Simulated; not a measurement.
Take HgSe in the zinc blende structure (space group F-43m, No. 216; a = 6.2600 Å) as the base. Axes: x, y, z lie along the cube axes.

The values are results of PBE, no spin-orbit coupling, not measurements.

For the base:

The shortest interatomic distance comes out as 5.122 bohr and the pressure is 0.0 GPa.

The change: tensor shear ε_xy = +1.43 % (engineering shear γ = 0.0286), atoms relaxed at fixed cell.

Problem. How does this affect the energy relative to the base, largest internal atomic displacement, shortest interatomic distance and pressure?

Solution. The energy rises by 1.7 meV/atom; the largest internal atomic displacement is 0.019 Å; the shortest interatomic distance falls by 0.0058 bohr to 5.117 bohr; the pressure (mean of the normal stresses, compression positive) remains 0.0 GPa.

The cells carry an imposed strain or load. Stability against distortions was not tested. All final runs are without spin polarisation.
